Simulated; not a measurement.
**2 layers of WS2, started at parallel, shifted by (1/3,2/3) (WS2 trigonal-prismatic (1H); facing atoms over hollows or bridges)**

Levels used, each named beside its values: PBE+D3(BJ) (plane waves to 420 eV, PAW); PBE (plane waves to 420 eV, PAW); r2SCAN (plane waves to 500 eV, PAW); PBE+D3(BJ) with spin-orbit coupling (plane waves to 420 eV, PAW); HSE06 (plane waves to 420 eV, PAW). Geometries and values that name no level are of the first. Values not marked SOC have no spin–orbit coupling. Its k-point mesh 12×12×1, Fermi–Dirac width 0.01 eV. HSE06 ran on meshes of its own (9×9×1); its edges and gaps are taken over the mesh and over extra points off it, mostly where PBE has its edges. A dipole correction is on.

gap between facing atomic planes: 2.92 Å
step of the vacuum level across the stack (top less bottom): -0.08 eV
interaction energy of the frozen layers: -33.2 meV/Å²
interaction energy without the D3 term at this geometry: +8.4 meV/Å²
interaction energy at r2SCAN, without a dispersion term, at this geometry: +0.4 meV/Å²
r2SCAN gap over the mesh and listed points off it: 1.49 eV
spacing and interaction energy when relaxed at plain PBE (a flat surface, so the spacing is loose): 4.4 Å and -0.5 meV/Å²
PBE gap over the mesh and listed points off it: 1.36 eV, indirect (lowest direct gap 1.83 eV)
valence and conduction edges under the vacuum level of the lower face: 5.27 and 3.91 eV
HSE06 gap at the same geometry: 1.91 eV
PBE+SOC gap at the same geometry: 1.23 eV

```xyz
6
Lattice="3.1594 0.0000 0.0000 -1.5797 2.7361 0.0000 0.0000 0.0000 27.3800" Properties=species:S:1:pos:R:3 pbc="T T T"
S      1.5797     0.9120     9.0837
W      0.0000     1.8241    10.6597
S      1.5797     0.9120    12.2320
S      0.0000     0.0000    15.1474
W      1.5797     0.9120    16.7208
S      0.0000     0.0000    18.2963
```
